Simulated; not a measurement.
Start of a relaxation of (SrTiO3)4/(KTaO3)4 cubic perovskite (001) superlattice on KTaO3 +1.0% (untilted, as the cell's symmetry holds it, where a distortion can lie lower):

```yaml
crystal:
  lattice:
    - [4.06484, 0.00000, 0.00000]
    - [0.00000, 4.06484, 0.00000]
    - [0.00000, 0.00000, 31.36021]
  atoms:
    - { symbol: Sr, position: [0.00000, 0.00000, 0.00000] }
    - { symbol: O, position: [0.50000, 0.50000, 0.00000] }
    - { symbol: Ti, position: [0.50000, 0.50000, 0.06128] }
    - { symbol: O, position: [0.50000, 0.00000, 0.06128] }
    - { symbol: O, position: [0.00000, 0.50000, 0.06128] }
    - { symbol: Sr, position: [0.00000, 0.00000, 0.12256] }
    - { symbol: O, position: [0.50000, 0.50000, 0.12256] }
    - { symbol: Ti, position: [0.50000, 0.50000, 0.18385] }
    - { symbol: O, position: [0.50000, 0.00000, 0.18385] }
    - { symbol: O, position: [0.00000, 0.50000, 0.18385] }
    - { symbol: Sr, position: [0.00000, 0.00000, 0.24513] }
    - { symbol: O, position: [0.50000, 0.50000, 0.24513] }
    - { symbol: Ti, position: [0.50000, 0.50000, 0.30641] }
    - { symbol: O, position: [0.50000, 0.00000, 0.30641] }
    - { symbol: O, position: [0.00000, 0.50000, 0.30641] }
    - { symbol: Sr, position: [0.00000, 0.00000, 0.36769] }
    - { symbol: O, position: [0.50000, 0.50000, 0.36769] }
    - { symbol: Ti, position: [0.50000, 0.50000, 0.42897] }
    - { symbol: O, position: [0.50000, 0.00000, 0.42897] }
    - { symbol: O, position: [0.00000, 0.50000, 0.42897] }
    - { symbol: K, position: [0.00000, 0.00000, 0.49147] }
    - { symbol: O, position: [0.50000, 0.50000, 0.49147] }
    - { symbol: Ta, position: [0.50000, 0.50000, 0.55519] }
    - { symbol: O, position: [0.50000, 0.00000, 0.55519] }
    - { symbol: O, position: [0.00000, 0.50000, 0.55519] }
    - { symbol: K, position: [0.00000, 0.00000, 0.61891] }
    - { symbol: O, position: [0.50000, 0.50000, 0.61891] }
    - { symbol: Ta, position: [0.50000, 0.50000, 0.68263] }
    - { symbol: O, position: [0.50000, 0.00000, 0.68263] }
    - { symbol: O, position: [0.00000, 0.50000, 0.68263] }
    - { symbol: K, position: [0.00000, 0.00000, 0.74635] }
    - { symbol: O, position: [0.50000, 0.50000, 0.74635] }
    - { symbol: Ta, position: [0.50000, 0.50000, 0.81006] }
    - { symbol: O, position: [0.50000, 0.00000, 0.81006] }
    - { symbol: O, position: [0.00000, 0.50000, 0.81006] }
    - { symbol: K, position: [0.00000, 0.00000, 0.87378] }
    - { symbol: O, position: [0.50000, 0.50000, 0.87378] }
    - { symbol: Ta, position: [0.50000, 0.50000, 0.93750] }
    - { symbol: O, position: [0.50000, 0.00000, 0.93750] }
    - { symbol: O, position: [0.00000, 0.50000, 0.93750] }
```

All values below come from PBE (plane waves to 420 eV, PAW). No spin–orbit coupling; the runs are not spin-polarised. Its k-point mesh 9×9×1, Fermi–Dirac width 0.05 eV.

Held fixed: cell quantities a, b, angles; free forces relaxed under 0.02 eV/Å.

### Question
What does it relax into, and how much energy is released?

### Answer
The energy falls by 1.130 eV, and the end has space group P4mm, which the start had and the run cannot lower.

```yaml
crystal:
  lattice:
    - [4.06484, 0.00000, 0.00000]
    - [0.00000, 4.06484, 0.00000]
    - [0.00000, 0.00000, 31.67390]
  atoms:
    - { symbol: Sr, position: [0.00000, 0.00000, 0.00412] }
    - { symbol: O, position: [0.50000, 0.50000, 0.99833] }
    - { symbol: Ti, position: [0.50000, 0.50000, 0.06314] }
    - { symbol: O, position: [0.50000, 0.00000, 0.05988] }
    - { symbol: O, position: [0.00000, 0.50000, 0.05988] }
    - { symbol: Sr, position: [0.00000, 0.00000, 0.12576] }
    - { symbol: O, position: [0.50000, 0.50000, 0.12125] }
    - { symbol: Ti, position: [0.50000, 0.50000, 0.18619] }
    - { symbol: O, position: [0.50000, 0.00000, 0.18268] }
    - { symbol: O, position: [0.00000, 0.50000, 0.18268] }
    - { symbol: Sr, position: [0.00000, 0.00000, 0.24855] }
    - { symbol: O, position: [0.50000, 0.50000, 0.24418] }
    - { symbol: Ti, position: [0.50000, 0.50000, 0.30890] }
    - { symbol: O, position: [0.50000, 0.00000, 0.30537] }
    - { symbol: O, position: [0.00000, 0.50000, 0.30537] }
    - { symbol: Sr, position: [0.00000, 0.00000, 0.37197] }
    - { symbol: O, position: [0.50000, 0.50000, 0.36709] }
    - { symbol: Ti, position: [0.50000, 0.50000, 0.43046] }
    - { symbol: O, position: [0.50000, 0.00000, 0.42638] }
    - { symbol: O, position: [0.00000, 0.50000, 0.42638] }
    - { symbol: K, position: [0.00000, 0.00000, 0.48975] }
    - { symbol: O, position: [0.50000, 0.50000, 0.49254] }
    - { symbol: Ta, position: [0.50000, 0.50000, 0.55360] }
    - { symbol: O, position: [0.50000, 0.00000, 0.55581] }
    - { symbol: O, position: [0.00000, 0.50000, 0.55581] }
    - { symbol: K, position: [0.00000, 0.00000, 0.61793] }
    - { symbol: O, position: [0.50000, 0.50000, 0.61972] }
    - { symbol: Ta, position: [0.50000, 0.50000, 0.68074] }
    - { symbol: O, position: [0.50000, 0.00000, 0.68300] }
    - { symbol: O, position: [0.00000, 0.50000, 0.68300] }
    - { symbol: K, position: [0.00000, 0.00000, 0.74508] }
    - { symbol: O, position: [0.50000, 0.50000, 0.74688] }
    - { symbol: Ta, position: [0.50000, 0.50000, 0.80796] }
    - { symbol: O, position: [0.50000, 0.00000, 0.81018] }
    - { symbol: O, position: [0.00000, 0.50000, 0.81018] }
    - { symbol: K, position: [0.00000, 0.00000, 0.87158] }
    - { symbol: O, position: [0.50000, 0.50000, 0.87400] }
    - { symbol: Ta, position: [0.50000, 0.50000, 0.93586] }
    - { symbol: O, position: [0.50000, 0.00000, 0.93864] }
    - { symbol: O, position: [0.00000, 0.50000, 0.93864] }
```
